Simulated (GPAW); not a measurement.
Several settings converged on Ta (Im-3m, 1 atom in the cell)

```
Ta
1.0
   -1.65825     1.65825     1.65825
    1.65825    -1.65825     1.65825
    1.65825     1.65825    -1.65825
Ta
1
Cartesian
  0.00000   0.00000   0.00000
```

Base method: PBE, GPAW PAW datasets PBE (gpaw-data 1.0.1) (plane waves; GPAW).

Base settings: mode = pw; ecut = 600 eV; xc = PBE; kpts = 5 5 5; mesh shift (steps) = 0 0 0; occupations.name = methfessel-paxton; occupations.width = 0.1 eV; occupations.order = 0; nbands = -9; convergence.density = 1e-05 e/electron.

The count of work is k-points × plane waves × bands × iterations; it is no time. 

**The cutoff for other potential files**

In this ladder: setups = {Ta: 5}.

The second cell is the first with its lattice scaled by 0.98.

The mesh stays at the base's, so the ladder's end is converged at best in this setting alone.

Only quantities that move along the ladder and can be compared are tabulated.

```csv
ecut,free energy less the last step's (meV/atom),energy of the compressed cell less the first (meV/atom),pressure (GPa),count of work / last
270 eV,7.03,88.00,6.10,0.10
330 eV,4.70,87.96,6.17,0.17
420 eV,2.19,87.76,6.18,0.28
510 eV,1.58,87.76,6.20,0.30
600 eV,1.01,87.74,6.19,0.46
720 eV,0.29,87.71,6.19,0.59
900 eV,0.02,87.68,6.20,0.65
1200 eV,0.00,87.68,6.20,1.0
```

Coarsest ecut that holds the pressure within 0.05 GPa of the last step, with all finer ones: 330 eV, at 0.17 of the last step's count of work; the step before is off by 0.10 GPa.

Coarsest ecut that holds the energy of the compressed cell less the first within 0.2 meV/atom of the last step, with all finer ones: 420 eV, at 0.28 of the last step's count of work; the step before is off by 0.28 meV/atom.

Coarsest ecut that holds the free energy within 0.5 meV/atom of the last step, with all finer ones: 720 eV; the step before is off by 1.0 meV/atom.

The energy difference between the two cells stays within 1 meV/atom of the last step's from 270 eV on, the total only from 720 eV on: much of the error is common to both cells and cancels.

**The relaxed cell against the cutoff**

In this ladder: optimizer = BFGS; fmax = 0.02 eV/Å.

The mesh stays at the base's, so the ladder's end is converged at best in this setting alone.

Only quantities that move along the ladder and can be compared are tabulated.

| ecut | relaxed volume (Å³/atom) | relaxation steps |
|---|---|---|
| 300 eV | 18.374 | 1 |
| 360 eV | 18.512 | 1 |
| 420 eV | 18.557 | 1 |
| 510 eV | 18.577 | 1 |
| 600 eV | 18.582 | 1 |
| 720 eV | 18.583 | 1 |
| 900 eV | 18.583 | 1 |
| 1200 eV | 18.583 | 1 |

Coarsest ecut that holds the relaxed volume within 0.037 Å³/atom of the last step, with all finer ones: 420 eV; the step before is off by 0.071 Å³/atom.

At the lowest cutoff the cell relaxes to a volume 1.1 % smaller than at the highest.

On the base run: the starting cell has typed, rounded lattice constants, without a prior relaxation at this level. Its lattice was rescaled by up to half a per cent. Spin polarisation is off. Without a gap this mesh is coarse (it stands for a supercell whose shortest vector is 14 Å).
